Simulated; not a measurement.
Take TiRu in the CsCl type structure (space group Pm-3m, No. 221; a = 3.046 Å; relaxed with 0.1 eV smearing) as the base. Axes: x, y, z lie along the cube axes.

Method: PBEsol, without spin-orbit coupling.

Before the change:

- Shortest interatomic distance: 2.638 Å
- Band gap: zero

Perturbation: uniaxial strain ε_yy = −0.83 %, all other strain components held at zero; the atoms relax in the strained cell.

Task: What does the calculation give for the energy relative to the base after the change?

Result: The energy rises by 1.4 meV/atom.

Task: Predict the new shortest interatomic distance.

Result: The shortest interatomic distance falls by 0.0073 Å (2.638 Å → 2.630 Å).

Task: How does this affect the stress?

Result: The stress (xx, yy, zz, yz, xz, xy; compression positive) is (1.1, 3.8, 1.1, 0.0, 0.0, 0.0) GPa.

Task: What happens to the band gap?

Result: The band gap remains zero.

Stability against distortions was not tested. The final runs are not spin-polarised.
